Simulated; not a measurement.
Surface energies

Each row is the mean of a relaxed slab's two faces; the (111) slab is Ti5N4, with one Ti in excess, and brackets name the reservoir in equilibrium with bulk TiN (N2 gas: N-rich limit; hcp Ti: Ti-rich limit). Values in J/m².

Plane-wave PAW calculations with the program, its default PAW set, cutoff 420 eV, 500 eV for r2SCAN. The structures are at rest with PBE, within the held lattices; other levels are single points on them. Neutral cells; Fermi-Dirac smearing of at most 0.10 eV in the solids, energies taken to zero width. The lattices are those relaxed with PBE, so at other levels the solids can be strained, which adds to the spread. A dispersion term (D3(BJ), or D4 for r2SCAN) was computed beside these levels and is taken off wherever the name lacks it. The PAW files were made for PBE and serve at the other functionals too. Space groups of crystals are read within 0.01 Å. Nuclei at rest; no vibrational terms. Cells are local rest points, mostly with their start's symmetry. Spin states are those reached from the starting moments, not proven ground states. Values are for these cell sizes. TiN(111), 9 atoms on 8 Å², ends Ti | Ti (N2 (gas)); parallel moments; TiN: no spin: The state moves with the level: A has a net moment of 1.5 μB with r2SCAN and 1.0 μB with PBE. TiN(111), 9 atoms on 8 Å², ends Ti | Ti (N2 (gas)); parallel moments; TiN: no spin: The state moves with the level: A has a net moment of 0.8 μB with LDA and 1.0 μB with PBE. TiN(111), 9 atoms on 8 Å², ends Ti | Ti (Ti (hcp)); parallel moments; TiN: no spin: The state moves with the level: A has a net moment of 1.5 μB with r2SCAN and 1.0 μB with PBE. TiN(111), 9 atoms on 8 Å², ends Ti | Ti (Ti (hcp)); parallel moments; TiN: no spin: The state moves with the level: A has a net moment of 0.8 μB with LDA and 1.0 μB with PBE.

| system | PBE | r2SCAN | PBEsol | RPBE | LDA |
|---|---|---|---|---|---|
| TiN(111), 9 atoms on 8 Å², ends Ti | Ti (N2 (gas)); parallel moments; TiN: no spin | 5.23 | 5.87 | [?] | 4.71 | 6.31 |
| TiN(100), 14 atoms on 9 Å², ends N/Ti | N/Ti; no spin | 1.26 | 1.53 | 1.58 | 1.00 | 1.80 |
| TiN(100), 10 atoms on 9 Å², ends N/Ti | N/Ti; no spin | 1.23 | 1.50 | 1.54 | 0.97 | 1.77 |
| TiN(111), 9 atoms on 8 Å², ends Ti | Ti (Ti (hcp)); parallel moments; TiN: no spin | 1.71 | 1.87 | 1.82 | 1.59 | 1.89 |

**Question.** Complete the blanks.

**Answer.** 
- TiN(111), 9 atoms on 8 Å², ends Ti | Ti (N2 (gas)); parallel moments; TiN: no spin, PBEsol: 5.77
